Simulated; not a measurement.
**Effective masses and thermopower of CdTe under load (space group R3m)**

Input:

```xyz
2
Lattice="0.0797 3.2596 3.2596 3.2596 0.0797 3.2596 3.2596 3.2596 0.0797" Properties=species:S:1:pos:R:3 pbc="T T T"
Cd     0.0166     0.0166     0.0166
Te     1.6331     1.6331     1.6331
```

Method: PBE with spin-orbit coupling, rigid bands (plane waves, PAW). Condition of this run: biaxial stress in (111) of 1.5 GPa (compression positive) (the target of the relaxation). Cell: cell and atoms relaxed with PBEsol, then loaded as said.

```yaml
band_gap: 0.47 eV
electron conductivity mass (300 K, dilute): 0.069 mₑ
hole conductivity mass (300 K, dilute): 0.30 mₑ
effective density of states N_c (300 K): 4.1e17 cm⁻³
effective density of states N_v (300 K): 4.7e18 cm⁻³
density_of_states_mass_electrons: 0.064 mₑ
density_of_states_mass_holes: 0.33 mₑ
Seebeck coefficient, n-type 1e19 cm⁻³, 300 K: -50 μV/K
Seebeck coefficient, p-type 1e19 cm⁻³, 300 K: 191 μV/K
best p-type power factor at 300 K for τ = 10 fs (best axis; densities from 1e16 to 1e21 cm⁻³ tried, whether or not they can be reached): 4.4 μW/(cm·K²) at 1e20 cm⁻³
```

Rigid bands; masses and Seebeck coefficients take one relaxation time τ for all states and one kind of carrier; polarons and phonon drag are left out. Geometry: cell and atoms relaxed with PBEsol.
